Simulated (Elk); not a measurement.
Elk run on Sr₂Sb (I4/mmm, 6 atoms in the cell): self-consistent single point.

Level of theory: PBEsol, all-electron FP-LAPW, Elk's shipped species files, LAPW+lo basis in Elk.

The change in words: lattice scaled by 0.98. Reference geometry:
```xyz
6
Lattice="-2.5296 2.5296 8.9255 2.5296 -2.5296 8.9255 2.5296 2.5296 -8.9255" Properties=species:S:1:pos:R:3 pbc="T T T"
Sr     2.5296     0.0000     0.0000
Sr     0.0000     2.5296     0.0000
Sr     0.0000     0.0000     5.7464
Sr     0.0000     0.0000    12.1046
Sb     0.0000     0.0000     2.4040
Sb     0.0000     0.0000    15.4470
```

Reference input (self-consistent single point, DFT, PBEsol, all-electron FP-LAPW, Elk's shipped species files, LAPW+lo basis): xctype = 22; rgkmax = 8; stype = 3; swidth = 0.00367493 Ha; ngridk = 4 4 4; gmaxvr = 14 1/bohr; nxoapwlo = 1. This run's input differs from it in these lines:

```diff
@@ -22,5 +22,5 @@
 avec
-   -4.7803078966    4.7803078966   16.8667051719
-    4.7803078966   -4.7803078966   16.8667051719
-    4.7803078966    4.7803078966  -16.8667051719
+   -4.6847009828    4.6847009828   16.5293701614
+    4.6847009828   -4.6847009828   16.5293701614
+    4.6847009828    4.6847009828  -16.5293701614
```

Log, with long lists cut:

```
│ Self-consistent loop started │
│ Loop number : 1 │
 total energy                :     -25695.5217582
│ Loop number : 2 │
 total energy                :     -25695.2710551
RMS change in Kohn-Sham potential (target) :   0.1141671515     (  0.1000000000E-05)
Absolute change in total energy (target)   :   0.2507030730     (  0.1000000000E-03)
│ Loop number : 3 │
 total energy                :     -25694.9505671
RMS change in Kohn-Sham potential (target) :   0.1132925863     (  0.1000000000E-05)
Absolute change in total energy (target)   :   0.3831637182     (  0.1000000000E-03)
│ Loop number : 4 │
   [... lines left out ...]
Absolute change in total energy (target)   :   0.6249509424E-03 (  0.1000000000E-03)
│ Loop number : 15 │
 total energy                :     -25673.8522607
RMS change in Kohn-Sham potential (target) :   0.1902981837E-06 (  0.1000000000E-05)
Absolute change in total energy (target)   :   0.1383994640E-03 (  0.1000000000E-03)
│ Loop number : 16 │
 total energy                :     -25673.8522571
RMS change in Kohn-Sham potential (target) :   0.1535700161E-06 (  0.1000000000E-05)
Absolute change in total energy (target)   :   0.3818963160E-04 (  0.1000000000E-03)
Convergence targets achieved

│ Loop number : 17 │

Energies :
 Fermi                       :     0.213216473904
 total energy                :     -25673.8522524

Density of states at Fermi energy :    57.68445879
 (states/Hartree/unit cell)

Estimated indirect band gap :   0.8895570108E-03
 from k-point     13 to k-point      7
Estimated direct band gap   :   0.1145439699E-01
 at k-point      5

Charges :
 core                        :    184.0000000
 valence                     :    70.00000000
 interstitial                :    11.85582406
 muffin-tins (core leakage)
  species :    1 (Sr)
   atom    1                 :    36.02582114     (  0.2903069263E-04)
   atom    2                 :    36.02582114     (  0.2903069263E-04)
   atom    3                 :    35.93970389     (  0.2877055360E-04)
   atom    4                 :    35.93970389     (  0.2877055360E-04)
  species :    2 (Sb)
   atom    1                 :    49.10656294     (  0.7983020511E-03)
   atom    2                 :    49.10656294     (  0.7983020511E-03)
 total in muffin-tins        :    242.1441759
 total calculated charge     :    254.0092251
 total charge                :    254.0000000
 error                       :   0.9225052296E-02

│ Self-consistent loop stopped │
```

The run converged in 17 iterations. The count includes the last loop, which Elk runs after its targets are met. Against the reference run the free energy goes down by 9.2 meV/atom.

The starting cell comes from a database of computed structures (which also holds hypothetical and non-ambient phases and stackings), without a prior relaxation at this level. Its lattice was rescaled by a random factor within 2.5 % of one. For this run, on top of that: lattice scaled by 0.98. Spin-orbit coupling is off. Values depend on the basis (sphere radii, cutoffs, local orbitals), which need not be converged. The run gives no clean gap (levels at the Fermi energy touch, overlap or are partly filled at this smearing), which alone does not show that the compound is a metal. The log's line on a gap gives a spacing of levels on this mesh, which the program prints for metals too.

Cost on one core of a shared machine: roughly 90 s.
